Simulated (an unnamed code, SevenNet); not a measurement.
For ZrH2 (I4/mmm, No. 139), the machine-learned potential SevenNet-0 (trained on PBE and PBE+U data) gives:

* **lattice constant a**: 3.555 Å
* **lattice parameter c**: 4.400 Å

What does r²SCAN+rVV10 (PAW; the unnamed code) give for the same quantities?


- lattice constant a: 3.516 Å (shrinks by 1.1 %)
- lattice parameter c: 4.416 Å (grows by 0.4 %)

Changes are worked out from the printed values.

Unless a cell is named, each level is at its own relaxed cell (SevenNet-0 9.27, r²SCAN+rVV10 9.10 Å³/atom).

Caveats: the relaxation could not lower the start's symmetry, so the cell can be a saddle point above a distorted one (SevenNet-0, r²SCAN+rVV10). The unnamed code's density-functional and Hartree–Fock values are scalar-relativistic unless marked +SOC, with PAW data made under PBE.
